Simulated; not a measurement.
## Phonon-limited transport in TiO (P-62m)

Input:

```
CELL_PARAMETERS angstrom
      4.95859     0.00000     0.00000
     -2.47929     4.29426     0.00000
      0.00000     0.00000     2.83544
ATOMIC_POSITIONS crystal
  Ti 0.66667 0.33333 0.50000
  Ti 0.33333 0.66667 0.50000
  Ti 0.00000 0.00000 0.00000
  O  0.60525 0.60525 0.00000
  O  0.00000 0.39475 0.00000
  O  0.39475 0.00000 0.00000
```

The numbers are results of PBEsol, DFPT electron-phonon coupling, linearised Boltzmann equation (plane waves, PAW, scalar-relativistic), not measurements. How the cell was made: relaxed with this functional, without spin-orbit coupling.

| Property | Value |
|---|---|
| resistivity at 300 K | 23 μΩ·cm |
| resistivity at 77 K | 0.99 μΩ·cm |
| electron mean free path at 300 K (weighted by the current that each state carries) | 21 (x), 21 (y), 24 (z) nm |
| electron-phonon coupling λ | 0.097 |
| transport coupling λ_tr | 0.100 (x), 0.100 (y), 0.116 (z) |
| logarithmic mean phonon energy | 36 meV |
| density of states at the Fermi level | 0.32 states/(eV·spin·cell) |
| Hall coefficient at 300 K | -97 ×10⁻¹¹ m³/C |

A metal at this level (no band gap). Only scattering by harmonic phonons is included (no impurities, grain boundaries, electron-electron scattering or thermal expansion). Spin-orbit coupling is left out. Few carriers conduct, so the values hang on small band overlaps. Halving the electron mesh (20x20x28) moves the resistivity by up to 10 % at 300 K, the mean free path by up to 9 %, the coupling by up to 2 %, and the Hall coefficient by up to 35 %, so that its value is only rough. Smearing 0.20 eV; phonons on a 3x3x5 q mesh, which this run doesn't test and which matters most at low temperature.

Computed structure with no diffraction record at hand here (it may be known, metastable or hypothetical): TiO (P-62m).
